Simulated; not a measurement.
Results of LDA (plane waves, PAW) for antifluorite Rb2S.

Output (set-up and result lines):

```
Crystal: 3 atoms, lattice volume = 102.180 Å³
Basis set: ecut = 520 eV, 2733 PW (Γ), exchange–correlation on 80×80×80 points (8 copies of the dense FFT grid, shifted against one another)
Bands: 16, of which v1, the nominal top of the filled ones, is band 12 counted from 1 (11 counted from 0)
Symmetry: 48 space group operations
Space group: Fm-3m (ITA 225), of the structure as read, at distance tolerance 4.7e-5 Å
k-points: 29 of 512
Functional: x = slater, c = lda
SCF iter   1: F=—  HF=-7214.293815 eV  |F-HF|=—  |Δ(HF+E_count)|=         —  Δρ=4.92e-3  dr2=2.92e-2
SCF iter   2: F=—  HF=-7214.288350 eV  |F-HF|=—  |Δ(HF+E_count)|=   5.47e-3  Δρ=2.56e-3  dr2=5.62e-3
  ...
SCF iter   7: F=—  HF=-7214.286703 eV  |F-HF|=—  |Δ(HF+E_count)|=   3.65e-6  Δρ=6.23e-7  dr2=2.78e-10
SCF iter   8: F=-7214.286703 eV  HF=-7214.286703 eV  |F-HF|=1.82e-12  |Δ(HF+E_count)|=  1.73e-11  Δρ=3.35e-8  dr2=4.15e-13
SCF 1 converged in 8 iterations: F = -7214.286703 eV  dr2 = 4.15e-13
SCF converged after 8 iterations
Free energy (F): -7214.286703 eV
Internal energy: -7214.286703 eV  (E = F + TS)
E sigma→0 (E₀):  -7214.286703 eV
Fermi energy:    4.914461 eV
--- Forces (eV/Å), atoms counted from 1 ---
  atom   1  Rb     0.00000000     0.00000000    -0.00000000
  atom   2  Rb     0.00000000     0.00000000     0.00000000
  atom   3  S     -0.00000000     0.00000000     0.00000000
--- Stress (GPa, compression-positive) ---
        0.930724      -0.000000      -0.000000
        0.000000       0.930724       0.000000
       -0.000000       0.000000       0.930724
  P = ⅓ Tr σ = 0.9307 GPa (9.307 kbar)
```

Question: Write an input file that could have produced this run (the log leaves some choices open).

Answer: Several could match; the one computed here: 
Input:
```yaml
crystal:
  lattice:
    - [0.0, 3.7106086695, 3.7106086695]
    - [3.7106086695, 0.0, 3.7106086695]
    - [3.7106086695, 3.7106086695, 0.0]
  atoms:
    - { symbol: Rb, position: [0.25, 0.25, 0.25] }
    - { symbol: Rb, position: [0.75, 0.75, 0.75] }
    - { symbol: S, position: [0.0, 0.0, 0.0] }
basis:
  ecutwfc: 520
  ecutrho_ratio: 4
  xc_grid: 2
kpoints:
  mp_grid: { grid: [8, 8, 8] }
hamiltonian:
  xc: lda
  dispersion: none
  pseudopotentials: { kind: paw }
scf:
  occupations: { method: fermi_dirac, width: 0.01 }
  convergence: { dr2_threshold: 0.0000000003 }
output:
  forces: true
  stress: true
  eigenvalues: true
```

The cell is one volume of an energy–volume scan, off the minimum.

The PAW data were made under PBE.

Note: the volume lies 9 % below that of the published cell.

It cost roughly 6 core-seconds of CPU time.

The program is a first-principles code.
